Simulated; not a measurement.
A stack in vacuum: GaN-ML (1×1) on BP-ML (1×1), started at antiparallel, shifted by (1/3,2/3) (BP-ML is planar boron phosphide; facing N atop P, held by symmetry; BP-ML and GaN-ML a predicted or substrate-bound sheet, here free; layers strained to one cell).

Levels used, each named beside its values: PBE+D3(BJ) (plane waves to 420 eV, PAW); PBE+D3(BJ) with spin-orbit coupling (plane waves to 420 eV, PAW); HSE06 (plane waves to 420 eV, PAW). Geometries and values that name no level are of the first. Values not marked SOC have no spin–orbit coupling; PBE gaps are too small against experiment. Its k-point mesh 12×12×1, Fermi–Dirac width 0.01 eV. HSE06 ran on meshes of its own (9×9×1); its edges and gaps are taken over the mesh and over extra points off it, mostly where PBE has its edges. A dipole correction is on.

Task: Predict its spacing, binding, gap and band alignment.

Result: The gap between facing atomic planes comes out as 3.72 Å. The step of the vacuum level across the stack (top less bottom) is -0.05 eV, the interaction energy of the frozen layers is -15.4 meV/Å² and the interaction energy without the D3 term at this geometry is +3.2 meV/Å². The PBE gap over the mesh and listed points off it comes out as 0.63 eV, direct, the valence and conduction edges under the vacuum level of the lower face is 4.93 and 4.30 eV and the HSE06 gap at the same geometry is 1.11 eV. The PBE+SOC gap at the same geometry comes out as 0.63 eV, the valence and conduction offsets, upper less lower, from the shift of the potential inside the sheets is -0.25 and +1.05 eV and the pair of offsets from the separate layers' vacuum levels is -0.15 and +1.15 eV. The alignment is type I (straddling).
